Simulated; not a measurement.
Starting structure for OH on the 1x1 (111) surface of fcc Ag, one in a 2x2 cell, started at the site 'bridge Ag-Ag (span 2.9 Å)'.

```xyz
18
Lattice="5.8668 0.0000 0.0000 -2.9334 5.0808 0.0000 0.0000 0.0000 26.5000" Properties=species:S:1:pos:R:3 pbc="T T T"
Ag     0.0000     1.6936     9.6916
Ag    -1.4667     4.2340     9.6916
Ag     2.9334     1.6936     9.6916
Ag     1.4667     4.2340     9.6916
Ag     1.4667     0.8468    12.0709
Ag     0.0000     3.3872    12.0709
Ag     4.4001     0.8468    12.0709
Ag     2.9334     3.3872    12.0709
Ag     0.0000     0.0000    14.4291
Ag    -1.4667     2.5404    14.4291
Ag     2.9334     0.0000    14.4291
Ag     1.4667     2.5404    14.4291
Ag     0.0000     1.6936    16.8084
Ag    -1.4667     4.2340    16.8084
Ag     2.9334     1.6936    16.8084
Ag     1.4667     4.2340    16.8084
O      0.7333     0.4234    18.3684
H      1.2833     0.4234    19.1684
```

Calculation: PBE (plane waves to 420 eV, PAW).

Model: 18-atom slab, 7.1 Å thick at the start under the adsorbate (thin: gaps and levels are the slab's own), 6x6x1 mesh, Fermi-Dirac 0.1 eV, dipole correction, 8 atoms held, the rest relaxed; start symmetry kept, larger cells not searched; spin-polarised, no spin-orbit, no U, no dispersion correction. Held atoms (counted from 1): 1, 2, 3, 4, 5, 6, 7, 8.

Problem. Which atoms move most when this structure relaxes, how far, and what energy is gained?

Solution. the energy falls by 0.24 eV. The run ends with a moment of 0.0 μB a cell. At the end it is bonded to 3 Ag. In PBE this state lies 0.03 eV over the lowest of the starts that converged ('top Ag'). Moves over a fifth of the largest (Å, atoms counted from 1):

| atom | Δx | Δy | Δz |
|---|---|---|---|
| H18 | -1.27 | -0.42 | 0.15 |
| O17 | -0.73 | -0.42 | -0.02 |

Path of the relaxation:

```csv
step,E − E_final (eV),largest force component (eV/Å)
1,0.240,1.107
3,0.093,0.509
6,0.072,0.049
8,0.065,0.105
10,0.048,0.129
12,0.022,0.583
15,0.000,0.031
17,0.000,0.002
```
